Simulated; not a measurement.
PtS2 on HfS2 (HfS2 octahedral (1T); PtS2 octahedral (1T); facing atoms over hollows or bridges; layers strained to one cell), space group P3m1.

The geometry comes from a PBE+D3(BJ) relaxation.

```yaml
crystal:
  lattice:
    - [3.61773, 0.00000, 0.00000]
    - [-1.80887, 3.13305, 0.00000]
    - [0.00000, 0.00000, 26.46000]
  atoms:
    - { symbol: S, position: [0.66667, 0.33333, 0.34385] }
    - { symbol: Hf, position: [0.00000, 0.00000, 0.39888] }
    - { symbol: S, position: [0.33333, 0.66667, 0.45373] }
    - { symbol: S, position: [0.00000, 0.00000, 0.56430] }
    - { symbol: Pt, position: [0.33333, 0.66667, 0.60942] }
    - { symbol: S, position: [0.66667, 0.33333, 0.65476] }
```

Calculation: PBE+D3(BJ) with spin-orbit coupling (plane waves to 420 eV, PAW). PBE gaps are too small against experiment. Its k-point mesh 9×9×1, Fermi–Dirac width 0.01 eV. A dipole correction is on.

Q: List the levels next to the gap at Γ of this cell's own (folded) zone, from the top of the valence band (the table ends after a fixed count of bands, which can cut a degenerate set).

A: 
| band | E − E_v (eV) |
|---|---|
| v8 | -0.539 |
| v7 | -0.539 |
| v6 | -0.386 |
| v5 | -0.386 |
| v4 | -0.276 |
| v3 | -0.276 |
| v2 | -0.172 |
| v1 | -0.172 |
| c1 | 1.802 |
| c2 | 1.802 |
| c3 | 1.833 |
| c4 | 1.833 |
| c5 | 2.605 |
| c6 | 2.605 |
| c7 | 2.765 |
| c8 | 2.765 |
